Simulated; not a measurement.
## Li2ZrO3 (C2/c, No. 15)

These are r²SCAN-D4 (plane waves, PAW) values and carry that method's errors.

Numerical settings: plane-wave cutoff 500 eV, 10×10×8 k mesh (along the axes of the cell as run), gaussian smearing 0.02 eV, scalar-relativistic PAW data made under PBE.

Cell (relaxed at this level):

```
CELL_PARAMETERS angstrom
      2.67246    -4.51090    -0.00042
      2.67246     4.51090    -0.00042
     -1.99726     0.00000     4.99469
ATOMIC_POSITIONS crystal
  Li 0.74184 0.25816 0.25000
  Li 0.25816 0.74184 0.75000
  Li 0.42516 0.57484 0.25000
  Li 0.57484 0.42516 0.75000
  Zr 0.09154 0.90846 0.25000
  Zr 0.90846 0.09154 0.75000
  O  0.00000 0.50000 0.00000
  O  0.50000 0.00000 0.50000
  O  0.69245 0.84416 0.98830
  O  0.30755 0.15584 0.01170
  O  0.15584 0.30755 0.51170
  O  0.84416 0.69245 0.48830
```

```
Quantity                        Value
--------  ---------------------------
band gap  4.47 eV (on the SCF k mesh)
```

Spin–orbit coupling is not included.

Static lattice: no zero-point or thermal effects.

The program is a quantum-chemistry and plane-wave code.
